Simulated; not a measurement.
**Ag: 1 layer**

Consider Ag in the fcc (Cu type) structure (space group Fm-3m, No. 225; a = 4.0548 Å). Axes: x, y, z lie along the cube axes in the bulk crystal; in the layer's cell below, z is the [111] normal.

It is then changed as follows: a free-standing slab of 1 layer (1 atom, 1 a layer) is cut normal to [111], with 15 Å of vacuum and the in-plane cell held at bulk; the force on the single atom is zero by symmetry, so the interatomic distance is set by the held cell and is not a relaxed value.

All numbers come from DFT with PBEsol, PAW potentials and a 420 eV plane-wave cutoff, without spin-orbit coupling, earlier PAW set. k-mesh 19×19×1 (Γ-centred); smearing 0.05 eV (Fermi–Dirac), for the changed cell.

```json
[
 {"quantity": "layer's space group (with vacuum)", "base": "–", "changed": "P6/mmm (No. 191)", "shift": "–"},
 {"quantity": "shortest interatomic distance", "base": "286.7 pm", "changed": "286.7 pm", "shift": "0.0 pm"},
 {"quantity": "band gap", "base": "zero", "changed": "zero", "shift": "–"}
]
```

Final structure:

```xyz
1
Lattice="2.8672 0.0000 0.0000 1.4336 2.4830 0.0000 0.0000 0.0000 15.0000" Properties=species:S:1:pos:R:3 pbc="T T T"
Ag     0.7168    -0.4138     7.5000
```

Stability against distortions was not tested.
